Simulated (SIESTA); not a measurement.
Band structure of GeSe (Pnma, 8 atoms in the cell).

```yaml
crystal:
  lattice:
    - [11.45414, 0.00000, 0.00000]
    - [0.00000, 3.85385, 0.00000]
    - [0.00000, 0.00000, 4.74645]
  atoms:
    - { symbol: Ge, position: [0.12910, 0.25000, 0.11900] }
    - { symbol: Ge, position: [0.87090, 0.75000, 0.88100] }
    - { symbol: Ge, position: [0.37090, 0.75000, 0.61900] }
    - { symbol: Ge, position: [0.62910, 0.25000, 0.38100] }
    - { symbol: Se, position: [0.84928, 0.25000, 0.51547] }
    - { symbol: Se, position: [0.15072, 0.75000, 0.48453] }
    - { symbol: Se, position: [0.65072, 0.75000, 0.01547] }
    - { symbol: Se, position: [0.34928, 0.25000, 0.98453] }
```

Level of theory: GGA PBE, numerical atomic orbitals DZP, PseudoDojo PBE standard norm-conserving potentials (rewritten from UPF to PSML) (SIESTA).

Settings: XC.functional = GGA; XC.authors = PBE; potentials = PseudoDojo PBE standard; PAO.BasisSize = DZP; PAO.EnergyShift = 0.01 Ry; MeshCutoff = 300 Ry; kgrid.MonkhorstPack = 1 3 3; OccupationFunction = FD; ElectronicTemperature = 10 K; MaxSCFIterations = 150; SCF.Mixer.Method = Broyden; SCF.Mixer.Weight = 0.1; SCF.Mixer.History = 8; SCF.DM.Tolerance = 1.0E-04.

The starting cell comes from a database of computed structures (which also holds hypothetical and non-ambient phases and stackings), without a prior relaxation at this level. Its lattice was rescaled by a random factor within 2.5 % of one. Values carry the incompleteness of an atom-centred basis.

Problem. Predict the gap along the standard path and the places of the band edges.

Solution. The gap along the path is 0.94 eV, from Γ to a point between Γ and X; the smallest direct gap on it is 1.01 eV.

Levels in eV from the top of the valence band on the path, bands 57 to 61:
```json
[
 {"point": "Γ", "57": "-1.28", "58": "-0.90", "59": "-0.73", "60": "0.00", "61": "1.01"},
 {"point": "X", "57": "-1.59", "58": "-1.59", "59": "-1.24", "60": "-1.24", "61": "1.01"},
 {"point": "S", "57": "-1.71", "58": "-1.71", "59": "-1.25", "60": "-1.25", "61": "2.90"},
 {"point": "Y", "57": "-1.00", "58": "-1.00", "59": "-0.49", "60": "-0.49", "61": "1.43"},
 {"point": "Z", "57": "-1.45", "58": "-1.45", "59": "-0.36", "60": "-0.36", "61": "2.14"},
 {"point": "U", "57": "-1.58", "58": "-1.58", "59": "-1.58", "60": "-1.58", "61": "1.48"},
 {"point": "R", "57": "-1.29", "58": "-1.29", "59": "-1.29", "60": "-1.29", "61": "2.73"},
 {"point": "T", "57": "-0.74", "58": "-0.74", "59": "-0.56", "60": "-0.56", "61": "1.47"}
]
```

Higher empty bands are left out: an atom-centred basis made for the valence describes them poorly.
